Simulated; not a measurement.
The slab is wurtzite AlN(10-10), 3x2 cell, 3 double layers, lowest double layer fixed; cell 9.3 x 10.0 Å; two cation sites carry NH2 and two anion sites H; 24 atoms held. Level of theory: PBE-D3(BJ) (plane waves to 420 eV, PAW). Sampling: 1x1x1 k points. The slab states were run without spin polarisation. No Hubbard U. Results hold for this slab, coverage and mesh. No zero-point or entropy terms are included. Each state was relaxed from one prepared geometry.

One TiCl4 a cell is brought to wurtzite AlN(10-10) with two NH2 and two H. Relaxed result near the molecule:

| atom | x (Å) | y (Å) | z (Å) |
|---|---|---|---|
| H(73) | 1.513 | 3.680 | 9.037 |
| H(74) | 1.528 | 5.241 | 9.542 |
| H(76) | 6.307 | 3.559 | 9.451 |
| Ti(a0) | 3.208 | 4.037 | 11.988 |
| Cl(a1) | 1.038 | 3.979 | 12.280 |
| Cl(a2) | 3.787 | 2.504 | 10.564 |
| Cl(a3) | 4.225 | 3.693 | 13.892 |
| Cl(a4) | 3.790 | 6.002 | 11.198 |

### Question
What is the adsorption energy against the free TiCl4 and the slab before, and how much of it is dispersion?

### Answer
-0.41 eV (negative: bound); the D3 term gives -0.47 eV of it. Its closest contacts to the rest of the cell: Cl(a4)...H(74) 2.90 Å, Cl(a2)...H(76) 2.95 Å, Cl(a2)...H(73) 2.98 Å.
